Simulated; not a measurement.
## Effect of Zn → Hg on ZnInGaO4

The reference is an ordered model of ZnInGaO₄ (space group R3m, No. 160; a = 3.315 Å, c = 25.754 Å (hexagonal axes)), with Ga and Zn in separate layers; in the real crystal they share one site at random.

The change: full substitution Zn → Hg, then cell and atoms are relaxed.

The values are results of an electronic-structure code, PBEsol, PAW, cutoff 420 eV, no SOC, earlier PAW set, not measurements. k-mesh 11×11×11 (Γ-centred); smearing 0.05 eV (Fermi–Dirac), for the changed cell.

The volume per atom increases by 1.29 Å³, from 11.67 Å³ to 12.96 Å³ and the density grows by 1.84 g/cm³ to 8.22 g/cm³. The lattice parameter a increases by 0.049 Å to 3.364 Å and the c/a ratio grows by 0.487 (7.769 → 8.256). The band gap becomes zero (base: 1.17 eV).

Cost of the whole job for the changed cell (relaxation, final SCF and bands): about 9 core-minutes (a rough figure).

Spin-orbit coupling, missing from the scalar runs, can matter with Hg. Whether these cells are dynamically stable was not tested. As relaxed here, InGaHgO4 is a hypothetical phase, not in the database extracts checked. The final runs are not spin-polarised. A zero or small gap of InGaHgO4 can be the functional's error rather than a property of the material.
